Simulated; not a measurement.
**Worked sum: surface energy of the W(111) slab, the mean of its two faces**

This concerns the surface energy of the W(111) slab, the mean of its two faces. Reaction: 21 W (bcc) → cell A.

A: a slab of W (bcc, Im-3m) cut along (111), 21 atoms, hexagonal cell of 4.50 Å (17.6 Å²), symmetry P-3m1, 17.8 Å thick under 17 Å of vacuum, in-plane vectors held at the crystal's; planes from bottom to top: W × 21; all atoms within 0.5 Å of the crystal's sites, so no reconstruction; spin state with PBE: run without spin.

The program with PAW potentials; structures come from PBE relaxations, nuclei static, no net charge. The program runs with its PAW set soft_1. Other levels take these structures. The lattices are those relaxed with PBE, so at other levels the solids can be strained, which adds to the spread. Larger cells are relaxed from a start prepared with the learned potential CHGNet till forces fall under 0.03 eV/Å, which some starts already meet. A dispersion term (D3(BJ), or D4 for r2SCAN) was computed beside these levels and is taken off wherever the name lacks it. The runs are scalar-relativistic, without spin-orbit coupling.

Total energies of the cells in eV, at zero smearing width. They compare only within one column; the weights balance every element.

```json
[
 {"cell": "A: W(111) slab", "atoms": "21", "weight": "+1", "r2SCAN": "-218354.93154", "PBEsol": "-215400.52947"},
 {"cell": "W (bcc)", "atoms": "1", "weight": "−21", "r2SCAN": "-10398.25446", "PBEsol": "-10257.57028"}
]
```

r2SCAN: (-218354.93154) − 21 × (-10398.25446) = 8.4121 eV; dividing by 2 × 17.557 Å² and converting at 16.022 J/m² per eV/Å² gives 3.84 J/m².

PBEsol: (-215400.52947) − 21 × (-10257.57028) = 8.4463 eV; dividing by 2 × 17.557 Å² and converting at 16.022 J/m² per eV/Å² gives 3.85 J/m².
